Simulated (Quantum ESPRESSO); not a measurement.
Worked example: self-consistent single point of Mg₃Co (Fm-3m, 4 atoms in the cell) in Quantum ESPRESSO

Method: PBEsol, PseudoDojo standard norm-conserving (PBESOL) pseudopotentials (plane waves; Quantum ESPRESSO).

Input as run:

```fortran
&CONTROL
 calculation = 'scf'
 prefix = 'run'
 outdir = './work'
 pseudo_dir = './'
 verbosity = 'high'
 tprnfor = .true.
 tstress = .true.
/
&SYSTEM
 ibrav = 0
 nat = 4
 ntyp = 2
 ecutwfc = 100
 occupations = 'smearing'
 smearing = 'fermi-dirac'
 degauss = 0.0036749
 nspin = 2
 starting_magnetization(2) = 0.176
/
&ELECTRONS
 conv_thr = 1.0d-9
 mixing_beta = 0.3
/
ATOMIC_SPECIES
Mg    24.3050  Mg.upf
Co    58.9332  Co.upf
ATOMIC_POSITIONS {crystal}
Mg    0.2500000000    0.2500000000    0.2500000000
Mg    0.7500000000    0.7500000000    0.7500000000
Mg    0.5000000000    0.5000000000    0.5000000000
Co    0.0000000000    0.0000000000    0.0000000000
K_POINTS {automatic}
5 5 5  0 0 0
CELL_PARAMETERS {angstrom}
   0.0000000000     3.2541800000     3.2541800000
   3.2541800000     0.0000000000     3.2541800000
   3.2541800000     3.2541800000     0.0000000000
```

Output (repeated stretches shortened):

```
     Message from routine setup:
     using ibrav=0 with symmetry is DISCOURAGED, use correct ibrav instead
     G-vector sticks info
     --------------------
     sticks:   dense  smooth     PW     G-vecs:    dense   smooth      PW
     Sum        2077    2077    583                62847    62847    9377

     bravais-lattice index     =            0
     lattice parameter (alat)  =       8.6967  a.u.
     unit-cell volume          =     465.1053 (a.u.)^3
     number of atoms/cell      =            4
     number of atomic types    =            2
     number of electrons       =        47.00
     number of Kohn-Sham states=           29
     kinetic-energy cutoff     =     100.0000  Ry
     charge density cutoff     =     400.0000  Ry
     scf convergence threshold =      1.0E-09
     mixing beta               =       0.3000
     number of iterations used =            8  plain     mixing
     Exchange-correlation= PBESOL
                           (   1   4  10   8   0   0   0)

     crystal axes: (cart. coord. in units of alat)
               a(1) = (   0.000000   0.707107   0.707107 )
               a(2) = (   0.707107   0.000000   0.707107 )
               a(3) = (   0.707107   0.707107   0.000000 )

     reciprocal axes: (cart. coord. in units 2 pi/alat)
               b(1) = ( -0.707107  0.707107  0.707107 )
               b(2) = (  0.707107 -0.707107  0.707107 )
               b(3) = (  0.707107  0.707107 -0.707107 )

     ./Mg.upf
     Pseudo is Norm-conserving, Zval = 10.0
     Using radial grid of 1510 points,  4 beta functions with:

     ./Co.upf
     Pseudo is Norm-conserving + core correction, Zval = 17.0
     Using radial grid of 1388 points,  6 beta functions with:

     atomic species   valence    mass     pseudopotential
     Mg               10.00    24.30500     Mg( 1.00)
     Co               17.00    58.93320     Co( 1.00)

     Starting magnetic structure
   [... lines left out ...]
         1        Mg     tau(   1) = (   0.3535534   0.3535534   0.3535534  )
         2        Mg     tau(   2) = (   1.0606602   1.0606602   1.0606602  )
         3        Mg     tau(   3) = (   0.7071068   0.7071068   0.7071068  )
         4        Co     tau(   4) = (   0.0000000   0.0000000   0.0000000  )

   Crystallographic axes

     site n.     atom                  positions (cryst. coord.)
         1        Mg     tau(   1) = (  0.2500000  0.2500000  0.2500000  )
         2        Mg     tau(   2) = (  0.7500000  0.7500000  0.7500000  )
         3        Mg     tau(   3) = (  0.5000000  0.5000000  0.5000000  )
         4        Co     tau(   4) = (  0.0000000  0.0000000  0.0000000  )

     number of k points=    10  Fermi-Dirac smearing, width (Ry)=  0.0037
                       cart. coord. in units 2pi/alat
        k(    1) = (   0.0000000   0.0000000   0.0000000), wk =   0.0080000
        k(    2) = (   0.1414214   0.1414214  -0.1414214), wk =   0.0640000
        k(    3) = (   0.2828427   0.2828427  -0.2828427), wk =   0.0640000
   [... 7 lines left out ...]

     Dense  grid:    62847 G-vectors     FFT dimensions: (  60,  60,  60)

     Initial potential from superposition of free atoms

     starting charge      46.9974, renormalised to      47.0000
     Self-consistent Calculation

     iteration #  1     ecut=   100.00 Ry     beta= 0.30
     Davidson diagonalization with overlap

---- Real-time Memory Report at c_bands before calling an iterative solver
           154 MiB given to the printing process from OS
           134 MiB allocation reported by mallinfo(arena+hblkhd)
------------------
     ethr =  1.00E-02,  avg # of iterations =  5.0

     total energy              =    -660.78846276 Ry
     estimated scf accuracy    <       1.86328229 Ry

     total magnetization       =     0.59 Bohr mag/cell
     absolute magnetization    =     0.60 Bohr mag/cell

     iteration #  2     ecut=   100.00 Ry     beta= 0.30
     Davidson diagonalization with overlap

---- Real-time Memory Report at c_bands before calling an iterative solver
           207 MiB given to the printing process from OS
           187 MiB allocation reported by mallinfo(arena+hblkhd)
------------------
     ethr =  3.96E-03,  avg # of iterations =  2.3

     total energy              =    -660.66410283 Ry
   [... lines left out ...]
           237 MiB given to the printing process from OS
           217 MiB allocation reported by mallinfo(arena+hblkhd)
------------------
     ethr =  1.98E-10,  avg # of iterations =  1.9

     total energy              =    -661.43149836 Ry
     estimated scf accuracy    <          2.8E-09 Ry

     total magnetization       =     0.46 Bohr mag/cell
     absolute magnetization    =     0.62 Bohr mag/cell

     iteration # 20     ecut=   100.00 Ry     beta= 0.30
     Davidson diagonalization with overlap

---- Real-time Memory Report at c_bands before calling an iterative solver
           237 MiB given to the printing process from OS
           217 MiB allocation reported by mallinfo(arena+hblkhd)
------------------
     ethr =  5.91E-12,  avg # of iterations =  2.5

     Magnetic moment per site  (integrated on atomic sphere of radius R)
     atom   1 (R=0.253)  charge=  8.8293  magn= -0.0113
     atom   2 (R=0.253)  charge=  8.8293  magn= -0.0113
     atom   3 (R=0.253)  charge=  8.8103  magn= -0.0134
     atom   4 (R=0.253)  charge= 16.0971  magn=  0.5347
     End of self-consistent calculation

 ------ SPIN UP ------------

          k = 0.0000 0.0000 0.0000 (  7799 PWs)   bands (ev):

   -85.5388 -67.0049 -66.4681 -66.4659 -48.9753 -48.9753 -48.9753 -33.9858
   -33.9858 -33.9858 -33.4536 -33.4536 -33.4536 -33.4406 -33.4406 -33.4406
     0.9917   7.0923   7.0923   7.0923   7.3619   7.3619  10.6453  10.6453
    10.6453  12.1015  12.1015  12.1015  13.8648

     occupation numbers
     1.0000   1.0000   1.0000   1.0000   1.0000   1.0000   1.0000   1.0000
     1.0000   1.0000   1.0000   1.0000   1.0000   1.0000   1.0000   1.0000
     1.0000   1.0000   1.0000   1.0000   1.0000   1.0000   0.0000   0.0000
     0.0000   0.0000   0.0000   0.0000   0.0000

          k = 0.1414 0.1414-0.1414 (  7832 PWs)   bands (ev):

   -85.5388 -67.0049 -66.4679 -66.4661 -48.9754 -48.9753 -48.9753 -33.9860
   -33.9860 -33.9858 -33.4523 -33.4523 -33.4519 -33.4426 -33.4418 -33.4418
     1.4250   6.6538   7.1089   7.1089   7.3463   7.3463   8.5119  10.3351
    10.3351  12.1586  12.3851  12.3851  13.1735

     occupation numbers
     1.0000   1.0000   1.0000   1.0000   1.0000   1.0000   1.0000   1.0000
     1.0000   1.0000   1.0000   1.0000   1.0000   1.0000   1.0000   1.0000
     1.0000   1.0000   1.0000   1.0000   1.0000   1.0000   0.0816   0.0000
     0.0000   0.0000   0.0000   0.0000   0.0000

   [... 8 blocks of this kind left out ...]

 ------ SPIN DOWN ----------

          k = 0.0000 0.0000 0.0000 (  7799 PWs)   bands (ev):

   -85.0431 -67.0090 -66.4712 -66.4690 -48.4508 -48.4508 -48.4508 -33.9896
   -33.9896 -33.9896 -33.4564 -33.4564 -33.4564 -33.4434 -33.4434 -33.4434
     0.9758   7.4011   7.4011   7.4011   7.9160   7.9160  10.6328  10.6328
    10.6328  12.1894  12.1894  12.1894  13.9171

     occupation numbers
     1.0000   1.0000   1.0000   1.0000   1.0000   1.0000   1.0000   1.0000
     1.0000   1.0000   1.0000   1.0000   1.0000   1.0000   1.0000   1.0000
     1.0000   1.0000   1.0000   1.0000   0.9999   0.9999   0.0000   0.0000
     0.0000   0.0000   0.0000   0.0000   0.0000

          k = 0.1414 0.1414-0.1414 (  7832 PWs)   bands (ev):

   [... lines left out ...]
     0.0000   0.0000   0.0000   0.0000   0.0000

   [... 8 blocks of this kind left out ...]

     the Fermi energy is     8.3908 ev

!    total energy              =    -661.43149836 Ry
     estimated scf accuracy    <          5.2E-11 Ry
     smearing contrib. (-TS)   =      -0.00126139 Ry
     internal energy E=F+TS    =    -661.43023697 Ry

     The total energy is F=E-TS. E is the sum of the following terms:
     one-electron contribution =    -444.71592670 Ry
     hartree contribution      =     223.53828184 Ry
     xc contribution           =    -102.41827119 Ry
     ewald contribution        =    -337.83432092 Ry

     total magnetization       =     0.46 Bohr mag/cell
     absolute magnetization    =     0.62 Bohr mag/cell

     convergence has been achieved in  20 iterations

     Forces acting on atoms (cartesian axes, Ry/au):

     atom    1 type  1   force =     0.00000000    0.00000000    0.00000000
   [... zero for the other atoms too ...]

     Total force =     0.000000     Total SCF correction =     0.000000

          total   stress  (Ry/bohr**3)                   (kbar)     P=      -16.15
  -0.00010978  -0.00000000  -0.00000000          -16.15       -0.00       -0.00
  -0.00000000  -0.00010978   0.00000000           -0.00      -16.15        0.00
   0.00000000   0.00000000  -0.00010978            0.00        0.00      -16.15

   JOB DONE.
```

The run converged in 20 iterations.

The starting cell comes from a database of computed structures (which also holds hypothetical and non-ambient phases and stackings), without a prior relaxation at this level. The moments shrank to a small part of their start, a low-spin state that need not be the lowest.

Cost on one core of a shared machine: roughly 2 min.
